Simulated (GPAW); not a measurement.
**Habitual settings against a tight run: SrTe (Fm-3m, 2 atoms in the cell)**

Self-consistent single point.

```
CELL_PARAMETERS angstrom
      0.00000     3.37597     3.37597
      3.37597     0.00000     3.37597
      3.37597     3.37597     0.00000
ATOMIC_POSITIONS crystal
  Sr 0.00000 0.00000 0.00000
  Te 0.50000 0.50000 0.50000
```

Method of the run: PBE, GPAW PAW datasets PBE (gpaw-data 1.0.1) (plane waves; GPAW).

Base settings: mode = pw; ecut = 550 eV; xc = PBE; kpts = 7 7 7; mesh shift (steps) = 0.5 0.5 0.5; occupations.name = fixed-uniform; nbands = -4; convergence.bands = -2; symmetry.symmorphic = false; symmetry.tolerance = 0.0005; maxiter = 100.

Tight run (finer mesh or higher cutoff; not a proven limit): ecut: 550 eV → 770 eV; kpts: 7 7 7 → 10 10 10; convergence.energy: default → 6e-11 eV/electron; convergence.density: default → 4e-07 e/electron; convergence.eigenstates: default → 6e-15. It gave top of the valence band (on the code's own zero) 3.81 eV; gap on the k-point mesh 1.94 eV; pressure -0.36 GPa.

Quick runs, as changes from the base:
- A: the base itself
- B: ecut: 550 eV → 385 eV; kpts: 7 7 7 → 8 8 8; occupations.name: fixed-uniform → methfessel-paxton; occupations.width: default → 0.136 eV; occupations.order: default → 1; convergence.energy: default → 6e-06 eV/electron; convergence.density: default → 0.0001 e/electron; convergence.eigenstates: default → 6e-10
- C: ecut: 550 eV → 275 eV; xc: PBE → LDA; kpts: 7 7 7 → 4 4 4; occupations.name: fixed-uniform → methfessel-paxton; occupations.width: default → 0.136 eV; occupations.order: default → 1; convergence.energy: default → 6e-05 eV/electron; convergence.density: default → 0.0004 e/electron; and 1 further keys; potentials: GPAW PAW datasets LDA (gpaw-data 1.0.1) [LDA (Perdew-Wang 92)]
- D: ecut: 550 eV → 440 eV; kpts: 7 7 7 → 2 2 2
- E: ecut: 550 eV → 330 eV; xc: PBE → LDA; kpts: 7 7 7 → 6 6 6; occupations.name: fixed-uniform → marzari-vanderbilt; occupations.width: default → 0.136 eV; potentials: GPAW PAW datasets LDA (gpaw-data 1.0.1) [LDA (Perdew-Wang 92)]

Dashes: energy of C, E, another energy zero; time of C, D, E, under 30 s; gap of D, left out as unsure on this mesh or at this smearing.

Gaps are read on each run's own mesh, which may miss the band edges.

† marks runs with another functional, U, potentials or spin treatment: their distance from the tight run is not a convergence error alone.

The count of work is k-points × plane waves × bands × iterations; it is no time. Core times come from one kind of shared machine and are given to one figure; runs under 30 s give none.

The starting cell comes from a database of computed structures (which also holds hypothetical and non-ambient phases and stackings), without a prior relaxation at this level. Its lattice was rescaled by a random factor within 2.5 % of one. Spin-orbit coupling is off.

```
run  energy less tight (meV/atom)  gap on the mesh less tight (eV)  count of work / tight  core time / tight (rough)
---  ----------------------------  -------------------------------  ---------------------  -------------------------
A                             1.5                            0.101                   0.11                        0.2
B                            17.4                            0.053                   0.11                        0.2
C†                              –                            0.353                 0.0087                          –
D                           -14.6                                –                 0.0027                          –
E†                              –                            0.057                  0.028                          –
```

Among the runs at the tight run's level, the energy misses run from 1.5 to 17.4 meV/atom.

Left out of this page: 1 run of the series unsound by tests on forces, stress, charge or solver warnings.
